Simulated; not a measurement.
## Step by step: formation energy of Cu_i in Cu3N (Pm-3m)

Consider the formation energy of Cu_i in Cu3N (Pm-3m). Reaction: 8 Cu3N (Pm-3m) + Cu (fcc) → cell A.

A: a supercell of 32 sites of Cu3N (Pm-3m) with Cu off the lattice sites (12 Cu at 2.66 Å); spin state with PBE: run without spin.

The program with PAW potentials; structures come from PBE relaxations, nuclei static, no net charge. The program runs with its default PAW set. Other levels take these structures. The lattices are those relaxed with PBE, so at other levels the solids can be strained, which adds to the spread. Larger cells are relaxed from a start prepared with the learned potential CHGNet, on a coarser mesh till forces fall under 0.03 eV/Å, which some starts already meet. A dispersion term (D3(BJ), or D4 for r2SCAN) was computed beside these levels and is taken off wherever the name lacks it. The d electrons get no Hubbard U. Mesh and cell size may move defect energies by 0.1 eV or more. The value holds for the reservoirs listed; other chemical potentials shift it. Cell A has symmetry Pm-3m and got no random move, so less symmetric positions, which may lie lower, weren't tried.

Total energies of the cells in eV, at zero smearing width. They compare only within one column; the weights balance every element.

| cell | atoms | weight | PBE | LDA |
|---|---|---|---|---|
| A: Cu3N:Cu_i | 33 | +1 | -168691.65673 | -166873.94432 |
| Cu3N (Pm-3m) | 32 | −1 | -162066.67174 | -160318.11775 |
| Cu (fcc) | 1 | −1 | -6625.17461 | -6555.67025 |

PBE: (-168691.65673) − (-162066.67174) − (-6625.17461) = 0.190 eV.

LDA: (-166873.94432) − (-160318.11775) − (-6555.67025) = -0.156 eV.
